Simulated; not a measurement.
# PbTe: response to strain

Take PbTe in the rock salt structure (space group Fm-3m, No. 225; a = 6.569 Å) as the base. Axes: x, y, z lie along the cube axes.

Strains are applied to the cell and any free atomic positions relax.

Calculations: PBE, spin-orbit coupling left out.

Notes on the quantities. energy relative to the base: free energy F.

```
change                       energy relative to the base  band gap  smallest direct gap  volume per atom
---------------------------  ---------------------------  --------  -------------------  ---------------
base                                          0 meV/atom   0.83 eV              0.83 eV         35.44 Å³
tensor shear ε_xy = +1.43 %                +1.3 meV/atom   0.69 eV              0.81 eV         35.43 Å³
tensor shear ε_xy = +0.29 %                 0.0 meV/atom   0.80 eV              0.83 eV         35.44 Å³
tensor shear ε_xy = +0.86 %                +0.5 meV/atom   0.75 eV              0.82 eV         35.44 Å³
tensor shear ε_xy = +0.57 %                +0.2 meV/atom   0.78 eV              0.82 eV         35.44 Å³
tensor shear ε_xy = +2.00 %                +2.5 meV/atom   0.64 eV              0.79 eV         35.43 Å³
tensor shear ε_xy = +1.14 %                +0.8 meV/atom   0.72 eV              0.81 eV         35.44 Å³
tensor shear ε_xy = +1.71 %                +1.8 meV/atom   0.67 eV              0.80 eV         35.43 Å³
```

Spin-orbit coupling, missing from the scalar runs, can matter with Pb and Te. No phonon test of stability was made.
